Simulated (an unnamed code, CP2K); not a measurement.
An unnamed-code input for a self-consistent single point of LaAl5Ni2 (Immm, 8 atoms in the cell) (DFT, LDA (PW92), plane waves, PAW files made with PBE):

Unnamed-code input:
```yaml
# LaAl5Ni2
crystal:
  lattice:
    - [-2.002270, 3.507095, 4.825430]
    - [2.002270, -3.507095, 4.825430]
    - [2.002270, 3.507095, -4.825430]
  atoms:
    - { symbol: La, position_ang: [0.000000, 0.000000, 0.000000] }
    - { symbol: Al, position_ang: [0.000000, 3.507095, 0.000000] }
    - { symbol: Al, position_ang: [0.000000, 1.323017, 6.376516] }
    - { symbol: Al, position_ang: [2.002270, 2.184078, -1.551086] }
    - { symbol: Al, position_ang: [2.002270, 2.184078, 1.551086] }
    - { symbol: Al, position_ang: [0.000000, 1.323017, 3.274344] }
    - { symbol: Ni, position_ang: [0.000000, 3.507095, 2.274901] }
    - { symbol: Ni, position_ang: [2.002270, 0.000000, 2.550529] }
kpoints:
  mp_grid:
    grid: [5, 5, 5]
hamiltonian:
  xc: lda
  pseudopotentials:
    paw: { folder: ./paw }
    kind: paw
scf:
  occupations:
    method: gaussian
    width: 0.272
output:
  forces: true
  eigenvalues: true
  stress: true
```

**Question.** Translate this input to CP2K.

**Answer.** This is the input that was run; spellings and numerical settings could be chosen otherwise.

```
&GLOBAL
  PROJECT bulk
  RUN_TYPE ENERGY_FORCE
  PRINT_LEVEL LOW
&END GLOBAL
&FORCE_EVAL
  METHOD Quickstep
  STRESS_TENSOR ANALYTICAL
  &DFT
    BASIS_SET_FILE_NAME BASIS_MOLOPT
    BASIS_SET_FILE_NAME BASIS_MOLOPT_UCL
    POTENTIAL_FILE_NAME GTH_POTENTIALS
    &QS
      METHOD GPW
      EPS_DEFAULT 1E-10
    &END QS
    &MGRID
      CUTOFF 600
      REL_CUTOFF 40
      NGRIDS 5
    &END MGRID
    &SCF
      SCF_GUESS ATOMIC
      EPS_SCF 1E-6
      MAX_SCF 100
      ADDED_MOS 11
      &DIAGONALIZATION
        ALGORITHM STANDARD
      &END DIAGONALIZATION
      &MIXING
        METHOD BROYDEN_MIXING
        ALPHA 0.3
        NBUFFER 10
      &END MIXING
      &SMEAR ON
        METHOD GAUSSIAN
        SIGMA [eV] 0.272
      &END SMEAR
    &END SCF
    &KPOINTS
      SCHEME MONKHORST-PACK 5 5 5
    &END KPOINTS
    &XC
      &XC_FUNCTIONAL PADE
      &END XC_FUNCTIONAL
    &END XC
    &PRINT
      &MO
        EIGENVALUES T
        OCCUPATION_NUMBERS T
        NDIGITS 8
        FILENAME mo
        &EACH
          QS_SCF 0
        &END EACH
        ADD_LAST NUMERIC
      &END MO
      &MULLIKEN OFF
      &END MULLIKEN
    &END PRINT
  &END DFT
  &SUBSYS
    &CELL
      A 6.29234300 0.00000000 0.00000000
      B 1.10864500 6.19390700 0.00000000
      C -2.38291900 -4.67129900 3.47767600
      PERIODIC XYZ
    &END CELL
    &COORD
      SCALED
      La       0.00000000     0.00000000     0.00000000
      Al       0.50000000     0.00000000     0.50000000
      Al       0.84934000     0.66072000     0.18862000
      Al       0.15066000     0.33928000     0.81138000
      Al       0.47210000     0.66072000     0.81138000
      Al       0.52790000     0.33928000     0.18862000
      Ni       0.73572000     0.23572000     0.50000000
      Ni       0.26428000     0.76428000     0.50000000
    &END COORD
    &KIND La
      BASIS_SET DZVP-MOLOPT-SR-GTH
      POTENTIAL GTH-PADE-q11
    &END KIND
    &KIND Al
      BASIS_SET DZVP-MOLOPT-SR-GTH
      POTENTIAL GTH-PADE-q3
    &END KIND
    &KIND Ni
      BASIS_SET DZVP-MOLOPT-SR-GTH
      POTENTIAL GTH-PADE-q18
    &END KIND
  &END SUBSYS
  &PRINT
    &FORCES ON
    &END FORCES
    &STRESS_TENSOR ON
    &END STRESS_TENSOR
  &END PRINT
&END FORCE_EVAL
```

Basis, cutoffs, solver keys and any potentials are the target program's own. This input uses DFT LDA (Pade form), GPW, DZVP-MOLOPT-SR-GTH basis, GTH-PADE potentials (GTH_POTENTIALS). LDA parametrisations can differ slightly between programs.

The starting cell comes from a database of computed structures (which also holds hypothetical and non-ambient phases and stackings), without a prior relaxation at this level.
